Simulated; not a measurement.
**Competing hops of Ga vacancy in beta Ga2O3 with all lengths changed by -1 %, charge state -3**

System: Ga vacancy in beta Ga2O3 with all lengths changed by -1 % (charge state -3). The numbers are results of PBE, PAW (plane waves to 420 eV), not measurements.

Cell of 120 host sites held at the strained lattice (strain from the relaxed PBE one, atoms relaxed); the Γ point alone; Fermi-Dirac width 0.01 eV, spin-restricted; finite-size errors left in. No zero-point or tunnelling terms. The charge state is imposed; whether it is stable for some Fermi level was not computed. Forms of the defect that were not tried may lie lower.

Barriers: single points on a 2×2×2 k-point mesh shifted by half a step at the bands' geometries.

```tsv
Route	Start site over the lowest site run (eV)	Hop (Å)	Forward barrier (eV)	Backward barrier (eV)	Neighbours at the start	Neighbours at the saddle	Saddle order	Forward, on the band's own sampling (eV)
a nearby Ga atom hops onto the vacant site	0.35	2.85	1.11	1.11	O at 1.77, O at 1.88, O at 1.89, O at 1.90 Å	O at 1.78, O at 2.03, O at 2.05, O at 2.21, O at 2.23, O at 2.29 Å	not checked	1.13
```

Paths come from CI-NEB runs.   A further band (a nearby Ga atom hops onto the vacant site, 2.99 Å) gave 0.40 eV forward on its own sampling, 0.75 eV above the lowest site run, but a shoulder points to a second hump between its images, so it is not taken as a result. A further band (a nearby Ga atom hops onto the vacant site, 3.07 Å) gave 0.65 eV forward on its own sampling, 1.00 eV above the lowest site run, but a shoulder points to a second hump between its images, so it is not taken as a result.

The whole set of runs took around 7 core-hours (rough).
